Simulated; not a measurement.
Take a 20-atom supercell of Ga2O3 in the corundum structure (space group R-3c, No. 167; a = 4.985 Å, c = 13.442 Å (hexagonal axes)) at its relaxed geometry as the base.

The values are results of r2SCAN (PAW, spin-orbit coupling left out), not measurements.

Now apply this change: one Ga atom is replaced by Sb, atoms relaxed at fixed cell, starting from a slightly rattled geometry.

How does this affect the shift of the substituted atom off its lattice site and total moment of the cell?

The shift of the substituted atom off its lattice site amounts to 0.25 Å; the total moment of the cell amounts to 0.0 μB.

Other magnetic orders, which the real material may have, were not ruled out. In so small a cell the defect repeats every few ångströms: this is an ordered compound, not a dilute defect. Starting moments died away, wholly or in part, for Sb on a Ga site; another magnetic solution may exist. The defect cell is spin-polarised and ends with 0.0 μB.
